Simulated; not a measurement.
**A computed series for hypothetical P6_3/mmc PbI2: thickness series**

The reference is PbI2 in the 2H-MoS2 type structure (space group P6_3/mmc, No. 194; a hypothetical phase, not in the database extracts checked).

```xyz
6
Lattice="4.2732 0.0000 0.0000 -2.1366 3.7007 0.0000 0.0000 0.0000 14.3620" Properties=species:S:1:pos:R:3 pbc="T T T"
Pb     0.0000     2.4671     3.5905
Pb     2.1366     1.2336    10.7715
I      0.0000     2.4671     8.7308
I      2.1366     1.2336     1.5498
I      2.1366     1.2336     5.6312
I      0.0000     2.4671    12.8122
```

Free-standing slabs (3 atom(s) a layer) normal to the stacking axis with 15 Å of vacuum; in-plane cell relaxed.

Calculations: unnamed code, PBEsol-D3(BJ), PAW, cutoff 420 eV, scalar-relativistic without spin-orbit coupling, earlier PAW set.

Notes on the quantities. electron mass: in plane.

```json
[
 {"change": "base", "band gap": "1.39 eV", "smallest direct gap": "–", "electron mass": "–"},
 {"change": "1 layer", "band gap": "2.22 eV", "smallest direct gap": "2.72 eV", "electron mass": "0.66 mₑ (at K)"},
 {"change": "2 layers", "band gap": "1.83 eV", "smallest direct gap": "2.25 eV", "electron mass": "0.56 mₑ (at K)"},
 {"change": "3 layers", "band gap": "1.66 eV", "smallest direct gap": "2.02 eV", "electron mass": "0.53 mₑ (at K)"},
 {"change": "4 layers", "band gap": "1.58 eV", "smallest direct gap": "1.92 eV", "electron mass": "0.52 mₑ (at K)"}
]
```

Spin-orbit coupling, missing from the scalar runs, can matter with I and Pb. Masses are band curvatures over ±0.01 Å⁻¹ around the edge. No phonon test of stability was made.
